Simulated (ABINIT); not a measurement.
**Worked example: self-consistent single point of the (111) slab of Li2O (cut from a parent of space group no. 225; 6 atoms in the cell) in ABINIT**

Computed with LDA (PW92), norm-conserving pseudopotentials (PseudoDojo nc-sr-04 LDA standard) (plane waves; ABINIT).

The input file:

```
# Li2O, PseudoDojo nc-sr-04 LDA standard
pp_dirpath "./"
pseudos "Li.upf, O.upf"
acell 3*1.0 Angstrom
rprim
         3.2504991680   -0.0000002110    0.0000000000
         1.6252497668    2.8150147490    0.0000000000
         0.0000000000    0.0000000000   17.9810140000
natom 6
ntypat 2
znucl 3 8
typat 1 1 1 1 2 2
xcart
         1.6252496449    0.9383381793    7.0000087502
         0.0000000000    0.0000000000    8.3269896024
         3.2504992898    1.8766763586    9.6540243976
         1.6252496449    0.9383381793   10.9810052498
         3.2504992898    1.8766763586    7.6635081668
         3.2504991680   -0.0000002110   10.3175058332
      Angstrom
ecut 1143 eV
occopt 3
tsmear 0.00073499
nband 17
kptopt 1
ngkpt 4 4 1
nshiftk 1
shiftk 0 0 0
nstep 80
tolvrs 1.0e-08
diemac 20
prtwf 0
prtden 0
enunit 1
```

Output (repeated stretches shortened):

```
 Symmetries : space group P-3 m 1 (#164); Bravais hP (primitive hexag.)

 -outvars: echo values of preprocessed input variables --------
            acell      1.8897261329E+00  1.8897261329E+00  1.8897261329E+00 Bohr
           diemac      2.00000000E+01
             ecut      4.20044789E+01 Hartree
           enunit           1
              ixc       -1012
         kptrlatt        4    0    0      0    4    0      0    0    1
          kptrlen      2.45702129E+01
            natom           6
            nband          17
            ngfft          36      36     200
             nkpt           4
            nstep          80
             nsym          12
           ntypat           2
           occopt           3
            rprim      3.2504991680E+00 -2.1100000000E-07  0.0000000000E+00
                       1.6252497668E+00  2.8150147490E+00  0.0000000000E+00
                       0.0000000000E+00  0.0000000000E+00  1.7981014000E+01
          spgroup         164
           tolvrs      1.00000000E-08
           tsmear      7.34990000E-04 Hartree
            typat      1  1  1  1  2  2
             xred      3.3333333333E-01  3.3333333332E-01  3.8930000000E-01
                      -4.3343847030E-12 -1.1841379729E-11  4.6309900000E-01
                       6.6666666666E-01  6.6666666665E-01  5.3690100000E-01
                       3.3333333333E-01  3.3333333332E-01  6.1070000000E-01
                       6.6666666666E-01  6.6666666665E-01  4.2620000000E-01
                       1.0000000000E+00 -1.1841379729E-11  5.7380000000E-01
            znucl        3.00000    8.00000

== DATASET  1 ==================================================================

 Real(R)+Recip(G) space primitive vectors, cartesian coordinates (Bohr,Bohr^-1):
 R(1)=  6.1425532 -0.0000004  0.0000000  G(1)=  0.1627987 -0.0939919  0.0000000
 R(2)=  3.0712770  5.3196069  0.0000000  G(2)=  0.0000000  0.1879838  0.0000000
 R(3)=  0.0000000  0.0000000 33.9791921  G(3)=  0.0000000  0.0000000  0.0294298
 Unit cell volume ucvol=  1.1103031E+03 bohr^3
 Angles (23,13,12)=  9.00000000E+01  9.00000000E+01  6.00000000E+01 degrees

 getcut: wavevector=  0.0000  0.0000  0.0000  ngfft=  36  36 200
         ecut(hartree)=     42.004   => boxcut(ratio)=   2.00882

12 -1012 1 -1 1944                            pspcod,pspxc,lmax,lloc,mmax
     nproj     2     2     0

12 -1012 2 -1 926                             pspcod,pspxc,lmax,lloc,mmax
     nproj     2     2     1

   5.52177501E+02                                ecore*ucvol(ha*bohr**3)

_setup2: Arith. and geom. avg. npw (full set) are   14433.188   14433.157

--- !BeginCycle
solver: {iscf: 7, nstep: 80, nline: 4, wfoptalg: 0, }
tolerances: {tolvrs: 1.00E-08, }
...

     iter   Etot(hartree)      deltaE(h)  residm     vres2
 ETOT  1  -61.197717876220    -6.120E+01 1.686E-01 1.331E+04
 ETOT  2  -61.194929912202     2.788E-03 4.846E-03 8.104E+03
 ETOT  3  -61.679299672008    -4.844E-01 2.338E-02 7.755E+03
 ETOT  4  -61.713451843613    -3.415E-02 2.147E-03 2.334E+03
 ETOT  5  -61.715996867365    -2.545E-03 3.110E-04 2.066E+03
 ETOT  6  -61.718848200153    -2.851E-03 6.677E-04 4.433E+02
   [... 8 lines left out ...]
 ETOT 15  -61.719099095667    -6.664E-10 2.652E-10 7.529E-06
 ETOT 16  -61.719099095715    -4.742E-11 4.809E-11 2.515E-06
 ETOT 17  -61.719099095739    -2.411E-11 2.567E-12 9.247E-07
 ETOT 18  -61.719099095724     1.518E-11 1.505E-12 5.017E-08
 ETOT 19  -61.719099095689     3.455E-11 1.863E-13 3.941E-09

 At SCF step   19       vres2   =  3.94E-09 < tolvrs=  1.00E-08 =>converged.

 Cartesian components of stress tensor (hartree/bohr^3)
  sigma(1 1)=  1.23444829E-04  sigma(3 2)=  0.00000000E+00
  sigma(2 2)=  1.23444828E-04  sigma(3 1)=  0.00000000E+00
  sigma(3 3)=  4.12274225E-05  sigma(2 1)= -1.39316874E-14

 ----iterations are completed or convergence reached----

 reduced coordinates (array xred) for    6 atoms
       0.333333333329      0.333333333321      0.389300000000
      -0.000000000004     -0.000000000012      0.463099000001
       0.666666666662      0.666666666655      0.536900999999
       0.333333333329      0.333333333321      0.610700000000
       0.666666666662      0.666666666655      0.426200000000
       0.999999999996     -0.000000000012      0.573800000000
 cartesian forces (eV/Angstrom) at end:
    1      0.00000000000000    -0.00000000000000     0.35241490402810
    2      0.00000000000000    -0.00000000000000    -0.00680094667650
    3     -0.00000000000000     0.00000000000000     0.00680094667650
    4     -0.00000000000000     0.00000000000000    -0.35241490402810
    5      0.00000000000000    -0.00000000000000    -0.05957431079967
    6      0.00000000000000    -0.00000000000000     0.05957431079967
 frms,max,avg= 1.1915984E-01 3.5241490E-01   0.000E+00  0.000E+00  0.000E+00 e/A
 length scales=  1.889726132886  1.889726132886  1.889726132886 bohr
              =  1.000000000000  1.000000000000  1.000000000000 angstroms
 Fermi (or HOMO) energy (eV) =  -1.83183   Average Vxc (eV)=  -3.86084
 Eigenvalues (   eV  ) for nkpt=   4  k points:
 kpt#   1, nband= 17, wtk=  0.06250, kpt=  0.0000  0.0000  0.0000 (reduced coord)
 -44.99995  -44.99529  -44.29597  -44.10831  -17.50886  -17.39410   -4.68421   -3.37923
  -2.86761   -2.86761   -2.62939   -2.62939    0.14764    0.43094    1.66959    2.71035
   3.55648
 prteigrs : prtvol=0 or 1, do not print more k-points.

--- !EnergyTerms
comment             : Components of total free energy in Hartree
kinetic             :  4.28416473110174E+01
hartree             :  1.76445040583171E+02
xc                  : -1.47614616950233E+01
Ewald energy        :  1.28435459173263E+02
psp_core            :  4.97321426227296E-01
local_psp           : -3.71845189902637E+02
non_local_psp       : -2.33319159917070E+01
internal            : -6.17190990956892E+01
'-kT*entropy'       :  7.52639330014859E-16
total_energy        : -6.17190990956892E+01
total_energy_eV     : -1.67946209698618E+03
band_energy         : -1.73024582263834E+01
...

-Cartesian components of stress tensor (GPa)         [Pressure= -2.8256E+00 GPa]
- sigma(1 1)=  3.63187163E+00  sigma(3 2)=  0.00000000E+00
- sigma(2 2)=  3.63187163E+00  sigma(3 1)=  0.00000000E+00
- sigma(3 3)=  1.21295244E+00  sigma(2 1)= -4.09884325E-10

 Calculation completed.
```

The run converged in 19 iterations.

The starting cell has typed, rounded lattice constants, without a prior relaxation at this level. The slab is cut from that crystal, and its faces are unrelaxed. Its lattice was rescaled by up to half a per cent. Spin polarisation is off, though cut faces can carry moments; a gap of a slab can lie between surface states.

Cost on one core of a shared machine: roughly 60 s.
